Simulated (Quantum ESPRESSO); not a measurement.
Input and output of a self-consistent single point for Al2CuIr (Cmme, 8 atoms in the cell) (Quantum ESPRESSO).

Computed with LDA (PZ), GBRV 1.5 ultrasoft (LDA) pseudopotentials (plane waves; Quantum ESPRESSO 7.5).

```
Al2CuIr
1.0
    2.53484    -4.02790     0.00000
    2.53484     4.02790     0.00000
    0.00000     0.00000     5.20305
Al Cu Ir
4 2 2
Direct
  0.25000   0.25000   0.50000
  0.75000   0.75000   0.50000
  0.75000   0.25000   0.17188
  0.25000   0.75000   0.82812
  0.25000   0.25000   0.00000
  0.75000   0.75000   0.00000
  0.25000   0.75000   0.31958
  0.75000   0.25000   0.68042
```

Reference input (self-consistent single point, DFT, LDA (PZ), plane waves, GBRV 1.5 ultrasoft (LDA) pseudopotentials): ecutwfc = 50 Ry; ecutrho = 400 Ry; occupations = smearing; smearing = marzari-vanderbilt; degauss = 0.0099958 Ry; potentials = {Al: al_lda_v1.uspp.F.UPF, Cu: cu_lda_v1.2.uspp.F.UPF, Ir: ir_lda_v1.2.uspp.F.UPF}; K_POINTS = automatic 4 4 4 1 1 1; conv_thr = 1e-10 Ry. This run's input differs from it in these lines:

```diff
@@ -14,5 +14,3 @@
   ecutrho = 400,
-  occupations = 'smearing',
-  smearing = 'marzari-vanderbilt',
-  degauss = 0.0099958,
+  occupations = 'tetrahedra_opt',
 /
```

The program printed (abridged):

```
     Self-consistent Calculation

     iteration #  1     ecut=    50.00 Ry     beta= 0.70

     negative rho (up, down):  5.319E-01 0.000E+00

     total energy              =   -1192.01262361 Ry
     estimated scf accuracy    <       9.75395544 Ry

     iteration #  2     ecut=    50.00 Ry     beta= 0.70

     negative rho (up, down):  6.176E-01 0.000E+00

     total energy              =   -1194.92195509 Ry
     estimated scf accuracy    <      22.64544453 Ry

     iteration #  3     ecut=    50.00 Ry     beta= 0.70

     negative rho (up, down):  6.231E-01 0.000E+00

     total energy              =   -1197.80519348 Ry
     estimated scf accuracy    <       0.63574297 Ry

   [... 12 blocks of this kind left out ...]

     iteration # 16     ecut=    50.00 Ry     beta= 0.70

     negative rho (up, down):  6.246E-01 0.000E+00

     total energy              =   -1197.83920371 Ry
     estimated scf accuracy    <          1.1E-10 Ry

     iteration # 17     ecut=    50.00 Ry     beta= 0.70

     negative rho (up, down):  6.246E-01 0.000E+00
     End of self-consistent calculation

     the Fermi energy is    15.3575 ev

!    total energy              =   -1197.83920371 Ry
     estimated scf accuracy    <          5.8E-11 Ry

     convergence has been achieved in  17 iterations

     negative rho (up, down):  6.246E-01 0.000E+00

     Forces acting on atoms (cartesian axes, Ry/au):

     atom    1 type  1   force =     0.00000000    0.00000000    0.00000000
     atom    2 type  1   force =     0.00000000    0.00000000    0.00000000
     atom    3 type  1   force =     0.00000000    0.00000000   -0.00330087
     atom    4 type  1   force =     0.00000000    0.00000000    0.00330087
     atom    5 type  2   force =     0.00000000    0.00000000    0.00000000
     atom    6 type  2   force =     0.00000000    0.00000000    0.00000000
   [... lines left out ...]
     Total force =     0.005763     Total SCF correction =     0.000002
   [... lines left out ...]

     negative rho (up, down):  6.246E-01 0.000E+00
          total   stress  (Ry/bohr**3)                   (kbar)     P=      -55.01
  -0.00038200  -0.00000000   0.00000000          -56.19       -0.00        0.00
  -0.00000000  -0.00036778   0.00000000           -0.00      -54.10        0.00
   0.00000000   0.00000000  -0.00037206            0.00        0.00      -54.73

   JOB DONE.
```

The run converged in 17 iterations. Against the reference run the free energy hardly moves (within 1 meV/atom), the pressure goes from -5.36 to -5.50 GPa and the largest force goes from 0.065 (on Ir) to 0.085 eV/Å (on Al). The forces on the Ir atoms reverse their sign, so they aren't reliable here: Quantum ESPRESSO warns against forces and stresses with tetrahedra, and the 4 × 4 × 4 mesh wasn't tested for convergence.

The starting cell comes from a database of computed structures (which also holds hypothetical and non-ambient phases and stackings), without a prior relaxation at this level. Spin polarisation is off. With a pressure of about -6 GPa the cell is away from its equilibrium volume at this level.

Cost on one core of a shared machine: roughly 2 min.
